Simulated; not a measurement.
Consider the following.

```
KNbO3
1.0
    4.20909     0.00000     0.00000
    0.00000     3.97534     0.00000
    0.00000     0.00000     4.10753
Nb K O
1 1 3
Cartesian
  2.10455   1.98767   1.85285
  0.00000   0.00000   3.84267
  2.10455   1.98767   3.68900
  2.10455   0.00000   1.65187
  0.00000   1.98767   1.72159
```

No spin polarisation.

Method: r2SCAN, scalar-relativistic without spin-orbit coupling. k-mesh 8×8×8 (Γ-centred); smearing 0.05 eV (Fermi–Dirac).

Q: What is the computed space group?

A: Pmm2 (No. 25).

Q: What pressure (mean of the normal stresses, compression positive) does the calculation give?

A: -8.29 GPa.

Q: Predict the gap character.

A: Indirect, R → Γ.

The cells carry an imposed strain or load. Stability against distortions was not tested. The cell was made from KNbO3 (space group P4mm, No. 99) by this change: uniaxial strain ε_xx = +5.88 %. This is not the structure that KNbO3 has at room temperature and ambient pressure.
